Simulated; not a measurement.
A thermal frame of WSi2 (C11b type), cell Si36W18, begun in the crystal structure [in the run: it stayed crystalline; mean temperature 311 K (target 300 K); density 9.64 g/cm³, volume +2 % from the start crystal's], from MD with PBE at 300 K. Calculation: r2SCAN (plane waves, PAW).

```yaml
plane_wave_cutoff: 500 eV
k-points: 2x2x2 mesh shifted by half a step
Fermi-Dirac width: 0.086 eV
spin: not polarised; no spin-orbit coupling
```

A check of the k-sampling: on the last frame of the same run a denser mesh moved the PBE forces by 0.047 eV/Å rms, the static pressure by 0.10 GPa and the free energy by 3 meV/atom.

```xyz
54
Lattice="9.7185 0.0000 0.0000 0.0000 9.7222 0.0000 0.0000 0.0000 7.8760" Properties=species:S:1:pos:R:3 pbc="T T T"
Si     1.8077     1.5740     1.1867
Si     0.1337     0.0362     2.5461
Si     0.1587    -0.0949     5.0928
Si     1.7316     1.6202     6.4083
W      0.1388     0.0163    -0.1405
W      1.7786     1.6333     3.8222
Si     1.7663     4.7995     1.1345
Si     0.0942     3.1902     2.4098
Si     0.1041     3.2421     5.0148
Si     1.6973     4.7645     6.4304
W      0.1468     3.2398    -0.1627
W      1.7076     4.8514     3.8192
Si     1.8715     8.0921     1.2327
Si     0.1707     6.4775     2.4393
Si     0.0746     6.5060     5.0912
Si     1.7710     8.0433     6.4182
W      0.1937     6.5390    -0.1614
W      1.7485     8.0639     3.7274
Si     5.0249     1.6023     1.1721
Si     3.3899     0.0230     2.4781
Si     3.4702     0.0517     5.0549
Si     5.0354     1.6345     6.4292
W      3.3945     0.0031    -0.1624
W      4.9420     1.6161     3.8107
Si     5.0085     4.8315     1.2566
Si     3.3733     3.2842     2.4797
Si     3.3262     3.2159     5.1103
Si     4.9571     4.9025     6.4474
W      3.3360     3.2446    -0.1045
W      5.0314     4.7843     3.8301
Si     4.9365     8.0471     1.1693
Si     3.3322     6.4232     2.6902
Si     3.3551     6.6114     5.0785
Si     4.9917     8.0898     6.4954
W      3.4218     6.4750    -0.1067
W      5.0493     8.0421     3.8261
Si     8.3610     1.5416     1.0948
Si     6.5316    -0.0428     2.4606
Si     6.5627    -0.0806     5.1212
Si     8.2042     1.6937     6.3768
W      6.5630    -0.0978    -0.1222
W      8.2432     1.5963     3.7352
Si     8.2815     4.8089     1.2372
Si     6.5594     3.1762     2.4775
Si     6.6248     3.1938     5.1917
Si     8.1481     4.7473     6.3822
W      6.6224     3.2276    -0.0472
W      8.2853     4.8209     3.8391
Si     8.1713     8.1073     1.1799
Si     6.6386     6.4785     2.5438
Si     6.6490     6.3957     5.1101
Si     8.2644     8.0382     6.4433
W      6.6626     6.4703     0.0075
W      8.2848     8.1356     3.7682
```

Question: Give the forces on all atoms (eV/Å), the static pressure (no kinetic part).

Answer: 
```
atom              Fx Fy Fz
----  --------------------
Si1    -0.329 0.233 -0.584
Si2    0.175 -0.569 -0.718
Si3     -0.076 0.890 0.184
Si4     0.058 -0.348 0.508
W5     0.465 -0.467 -0.519
W6    -0.454 -0.512 -0.651
Si7     -0.145 0.750 0.206
Si8      0.579 0.161 1.064
Si9     0.426 -0.486 0.543
Si10     0.380 1.071 0.018
W11    -0.648 -0.287 0.081
W12    0.731 -0.186 -0.336
Si13  -0.991 -0.058 -1.395
Si14    -0.143 0.140 0.460
Si15   0.542 -0.496 -0.063
Si16     0.092 0.504 0.571
W17    -0.669 -1.276 0.459
W18      0.434 1.085 1.604
Si19  -0.469 -0.141 -0.489
Si20   -0.035 -0.238 0.429
Si21   -1.006 -0.619 0.520
Si22   -0.487 -0.160 0.710
W23    -0.334 -0.123 0.271
W24    1.433 -0.105 -0.157
Si25   -0.061 0.489 -0.934
Si26   -0.255 -0.456 0.679
Si27    0.412 0.343 -0.069
Si28    0.080 -0.384 0.577
W29    0.949 -0.258 -0.532
W30     -0.316 0.591 0.396
Si31    0.379 -0.027 0.283
Si32   0.669 -0.178 -2.074
Si33    0.051 -1.297 1.016
Si34   0.174 -0.376 -0.311
W35   -0.529 -0.329 -0.339
W36    -0.750 0.654 -0.039
Si37    -1.306 0.350 0.352
Si38     0.777 0.301 0.642
Si39    0.771 0.325 -0.414
Si40    0.631 -1.285 0.816
W41     0.714 1.607 -0.415
W42     -0.850 0.287 0.976
Si43   -0.346 0.568 -1.006
Si44     0.792 0.160 0.991
Si45   -0.542 0.197 -1.504
Si46     1.042 1.024 1.530
W47   -0.116 -0.324 -1.546
W48    -1.176 0.349 -0.676
Si49   1.073 -0.015 -0.161
Si50    0.013 -0.277 0.067
Si51    -0.140 0.657 0.006
Si52    -0.294 0.485 0.382
W53   -0.374 -1.058 -2.125
W54    -1.002 -0.888 0.714
```
- static pressure (no kinetic part): -4.74 GPa
